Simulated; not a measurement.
Results of r²SCAN+rVV10 (PAW) for HfC (P6₃/mmc, No. 194; start mp-1096993; another space group than a measured phase of this formula).

Input file:

Input:
```yaml
crystal:
  lattice:
    - [3.3261498261, 0.0, 0.0]
    - [-1.6630749131, 2.8805302462, 0.0]
    - [0.0, 0.0, 5.2661213618]
  atoms:
    - { symbol: Hf, position: [0.6666666667, 0.3333333333, 0.75] }
    - { symbol: Hf, position: [0.3333333333, 0.6666666667, 0.25] }
    - { symbol: C, position: [0.0, 0.0, 0.0] }
    - { symbol: C, position: [0.0, 0.0, 0.5] }
basis:
  ecutwfc: 560
  ecutrho_ratio: 4
  xc_grid: 3
kpoints:
  mp_grid: { grid: [18, 18, 12] }
hamiltonian:
  xc: r2scan
  dispersion: rvv10
  pseudopotentials: { kind: paw }
scf:
  occupations: { method: fermi_dirac, width: 0.05 }
output:
  forces: true
  stress: true
  eigenvalues: true
relax:
  f_tol: 0.004
  escape_saddle: false
  max_steps: 80
  cell: { stress_tol: 0.02, fix: [volume] }
```

Output (set-up and result lines):

```
Relaxation: its limit of steps is 80 (relax.max_steps)
Crystal: 4 atoms, lattice volume = 50.455 Å³
Basis set: ecut = 560 eV, 1497 PW (Γ), exchange–correlation on 81×81×135 points (27 copies of the dense FFT grid, shifted against one another)
Bands: 36, of which v1, the nominal top of the filled ones, is band 30 counted from 1 (29 counted from 0)
Symmetry: 24 space group operations
Space group: P63/mmc (ITA 194), of the structure as read, at distance tolerance 3.7e-5 Å
k-points: 259 of 3888
Functional: x = r2scan, c = r2scan + rvv10(b = 11.95, C = 0.0093); τ floored in thin density (d = 2e-4 eV/Å³)
SCF iter   1: F=—  HF=-31967.030377 eV  |F-HF|=—  |Δ(HF+E_count)|=         —  Δρ=1.25e-2  dr2=4.54e-2  dr2_τ=2.19e-1
SCF iter   2: F=—  HF=-31967.082609 eV  |F-HF|=—  |Δ(HF+E_count)|=   5.22e-2  Δρ=5.94e-3  dr2=8.58e-3  dr2_τ=2.86e-3
  ...
SCF 1 converged in 8 iterations: F = -31967.082358 eV  dr2 = 3.57e-8
Crystal: 4 atoms, lattice volume = 50.455 Å³
Basis set: ecut = 560 eV, 1509 PW (Γ), exchange–correlation on 81×81×135 points (27 copies of the dense FFT grid, shifted against one another)
Initial density: handed on by an earlier stage of this run
SCF 2 converged in 6 iterations: F = -31967.082347 eV  dr2 = 2.34e-8
Crystal: 4 atoms, lattice volume = 50.455 Å³
SCF 3 converged in 9 iterations: F = -31967.082413 eV  dr2 = 2.58e-12
Crystal: 4 atoms, lattice volume = 50.455 Å³
SCF iter   4: F=—  HF=-31967.082414 eV  |F-HF|=—  |Δ(HF+E_count)|=  1.86e-10  Δρ=8.18e-8  dr2=1.93e-12  dr2_τ=3.31e-13
SCF iter   5: F=-31967.082414 eV  HF=-31967.082414 eV  |F-HF|=2.18e-11  |Δ(HF+E_count)|=  1.09e-11  Δρ=3.97e-8  dr2=5.94e-13  dr2_τ=1.77e-13
SCF 4 converged in 5 iterations: F = -31967.082414 eV  dr2 = 5.94e-13
SCF converged after 5 iterations
Free energy (F): -31967.082414 eV
Internal energy: -31967.076464 eV  (E = F + TS)
E sigma→0 (E₀):  -31967.079439 eV
Fermi energy:    20.585981 eV
--- Forces (eV/Å), atoms counted from 1 ---
  atom   1  Hf     0.00000000     0.00000000     0.00000000
  atom   2  Hf    -0.00000000    -0.00000000     0.00000000
  atom   3  C      0.00000000    -0.00000000     0.00000000
  atom   4  C     -0.00000000    -0.00000000     0.00000000
--- Stress (GPa, compression-positive) ---
       -4.667442      -0.000000      -0.000000
        0.000000      -4.667442       0.000000
       -0.000000       0.000000      -4.667426
  P = ⅓ Tr σ = -4.6674 GPa (-46.674 kbar)
```

The cell is one volume of an energy–volume scan, off the minimum.

The PAW data were made under PBE.

Note: the relaxation could not lower the start's symmetry, so the cell can be a saddle point above a distorted one.

Computing time: about 4 core-minutes (a rough figure).

A start named mp-… is a Materials Project structure, which can be a computed phase never made.

The program is a code for electronic structure.
